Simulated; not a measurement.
A structure of PtTe2 on PtTe2 (PtTe2 octahedral (1T)) off equilibrium:

```xyz
6
Lattice="3.9735 0.0000 0.0000 -1.9867 3.4411 0.0000 0.0000 0.0000 26.6600" Properties=species:S:1:pos:R:3 pbc="T T T"
Te     1.9867     1.1470     9.0000
Pt     0.0000     0.0000    10.3900
Te     0.0000     2.2941    11.7800
Te     0.0000     0.0000    14.8800
Pt     0.0000     2.2941    16.2700
Te     1.9867     1.1470    17.6600
```

Method: PBE (plane waves to 420 eV, PAW). Spin–orbit coupling is left out. Its k-point mesh 12×12×1, Fermi–Dirac width 0.05 eV. A dipole correction is on.

Task: What forces act on the atoms (eV/Å, in the order given)?

Result: 
| atom | Fx | Fy | Fz |
|---|---|---|---|
| Te1 | 0.000 | 0.000 | -0.374 |
| Pt2 | 0.000 | 0.000 | 0.028 |
| Te3 | 0.000 | 0.000 | 0.219 |
| Te4 | 0.000 | 0.000 | -0.219 |
| Pt5 | 0.000 | 0.000 | -0.028 |
| Te6 | 0.000 | 0.000 | 0.374 |
